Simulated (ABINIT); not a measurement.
Worked example: self-consistent single point of a (001) slab of LiCl (cut from a parent of space group no. 225; 4 atoms in the cell) in ABINIT.

Computed with PBEsol, norm-conserving pseudopotentials (PseudoDojo nc-sr-04 PBEsol standard) (plane waves; ABINIT).

```
CELL_PARAMETERS angstrom
      3.64543     0.00000     0.00000
     -3.64543     3.64543     0.00000
      0.00000     0.00000    16.57769
ATOMIC_POSITIONS crystal
  Cl 0.00000 0.50000 0.57775
  Cl 0.00000 0.00000 0.42225
  Li 0.00000 0.00000 0.57775
  Li 0.00000 0.50000 0.42225
```

Reference input (self-consistent single point, DFT, PBEsol, plane waves, norm-conserving pseudopotentials (PseudoDojo nc-sr-04 PBEsol standard)): pseudos = [Cl.upf, Li.upf]; ecut = 37 Ha; occopt = 3; tsmear = 0.05 eV; ngkpt = 4 4 1; nshiftk = 1; shiftk = 0 0 0; potentials = PseudoDojo nc-sr-04 PBEsol standard; nband = 15; kptopt = 1; nstep = 50; toldfe = 1e-09 Ha. This run's input differs from it in these lines:

```diff
@@ -17,3 +17,3 @@
         -3.4444340430    3.4444340430   13.2280775434
-ecut 37
+ecut 18
 occopt 3
```

Log, with long lists cut:

```
--- !BeginCycle
solver: {iscf: 7, nstep: 50, nline: 4, wfoptalg: 0, }
tolerances: {toldfe: 1.00E-09, }
...

     iter   Etot(hartree)      deltaE(h)  residm     vres2
 ETOT  1  -47.100501033694    -4.710E+01 3.599E-02 1.248E+03
 ETOT  2  -47.155198149243    -5.470E-02 9.249E-04 3.575E+02
 ETOT  3  -47.157375126832    -2.177E-03 1.178E-03 2.755E+02
 ETOT  4  -47.158099959998    -7.248E-04 2.900E-04 1.713E+02
 ETOT  5  -47.158208973654    -1.090E-04 5.762E-04 1.497E+02
   [... 14 lines left out ...]
 ETOT 20  -47.158575620929    -3.901E-09 7.078E-07 4.743E-04
 ETOT 21  -47.158575622168    -1.239E-09 1.918E-07 1.260E-04
 ETOT 22  -47.158575622480    -3.122E-10 5.555E-08 6.179E-05
 ETOT 23  -47.158575622714    -2.340E-10 1.306E-08 7.465E-06
 At SCF step   23, etot is converged :
  for the second time, diff in etot=  2.340E-10 < toldfe=  1.000E-09

 Cartesian components of stress tensor (hartree/bohr^3)
  sigma(1 1)=  3.45555382E-04  sigma(3 2)=  0.00000000E+00
  sigma(2 2)=  3.45555382E-04  sigma(3 1)=  0.00000000E+00
  sigma(3 3)=  3.17590557E-04  sigma(2 1)=  1.17533606E-14

 ----iterations are completed or convergence reached----

 reduced coordinates (array xred) for    4 atoms
       0.000000000000      0.499999999998      0.577745999999
       0.000000000000     -0.000000000002      0.422254000001
       0.000000000000     -0.000000000002      0.577745999999
       0.000000000000      0.499999999998      0.422254000001
 cartesian forces (eV/Angstrom) at end:
    1     -0.00000000000000    -0.00000000000000     0.14559241304728
   [... lines left out ...]
 Fermi (or HOMO) energy (hartree) =  -0.05853   Average Vxc (hartree)=  -0.12674
 Fermi (or HOMO) energy (eV) =  -1.59278   Average Vxc (eV)=  -3.44888
   [... lines left out ...]
total_energy        : -4.71585756227138E+01
total_energy_eV     : -1.28325010356050E+03
band_energy         : -1.19392290583423E+01
...

-Cartesian components of stress tensor (GPa)         [Pressure= -9.8923E+00 GPa]
- sigma(1 1)=  1.01665886E+01  sigma(3 2)=  0.00000000E+00
- sigma(2 2)=  1.01665886E+01  sigma(3 1)=  0.00000000E+00
- sigma(3 3)=  9.34383520E+00  sigma(2 1)=  3.45795750E-10

 Calculation completed.
```

The run converged in 23 iterations. Against the reference run the free energy rises by 835 meV/atom, the largest force moves little (0.371 to 0.373 eV/Å) and the gap on the mesh goes from 5.437 to 5.449 eV. The stress is not usable at this cutoff: the pressure goes from -1.01 to -9.89 GPa at the same geometry, an artefact of the small basis.

The starting cell has typed, rounded lattice constants, without a prior relaxation at this level. The slab is cut from that crystal, and its faces are unrelaxed. Its lattice was rescaled by up to half a per cent. Spin polarisation is off, which suits closed-shell LiCl; a gap of a slab can lie between surface states.
